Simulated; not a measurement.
## ZrSe2: thickness series

The reference is ZrSe2 in the CdI2 type structure (space group P-3m1, No. 164; a = 3.789 Å, c = 6.182 Å; layered, stacked along the Cartesian z axis).

Free-standing slabs (3 atom(s) a layer) normal to the stacking axis with 15 Å of vacuum; in-plane cell relaxed.

All numbers come from Kohn–Sham DFT with the r2SCAN+rVV10 functional, run with PAW and 500 eV plane waves, no SOC.

Notes on the quantities. excess energy per area of both faces: slab less bulk energy over the cell's area: twice a surface energy.

| case | band gap | excess energy per area of both faces | thickness between the outermost nuclei | smallest direct gap | in-plane lattice parameter a |
|---|---|---|---|---|---|
| base | 0.59 eV | – | – | 1.34 eV | 3.789 Å |
| 1 layer | 0.84 eV | 0.30 J/m² | 3.13 Å | 1.44 eV | 3.792 Å |
| 2 layers | 0.76 eV | 0.32 J/m² | 9.34 Å | 1.41 eV | 3.791 Å |
| 3 layers | ___ | 0.32 J/m² | ___ | ___ | 3.790 Å |
| 4 layers | 0.70 eV | 0.32 J/m² | 21.69 Å | 1.38 eV | 3.790 Å |

Question: Complete the table.

Answer: 
- 3 layers, band gap: 0.72 eV
- 3 layers, thickness between the outermost nuclei: 15.52 Å
- 3 layers, smallest direct gap: 1.39 eV

The excess energy carries the mismatch between the slab's and the bulk's meshes. Stability against distortions was not tested.
